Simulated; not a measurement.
Given:

```xyz
4
Lattice="2.5023 0.0000 0.0000 -1.2512 2.1671 0.0000 0.0000 0.0000 6.3117" Properties=species:S:1:pos:R:3 pbc="T T T"
B      0.0000     1.4447     1.5779
B      1.2512     0.7224     4.7338
N      0.0000     1.4447     4.7338
N      1.2512     0.7224     1.5779
```

Hexagonal BN, cell relaxed under a pressure of 1.8 GPa. No spin polarisation.

Calculations: unnamed code, PBE-D3(BJ), PAW, cutoff 420 eV, scalar-relativistic without spin-orbit coupling. k-mesh 15×15×5 (Γ-centred); smearing 0.05 eV (Fermi–Dirac).

### Question
Predict the band gap.

### Answer
4.16 eV.

### Question
What smallest direct gap does the calculation give?

### Answer
4.53 eV.

Relaxations keep the symmetry of their start, so a distortion to a lower symmetry or another phase is not found.
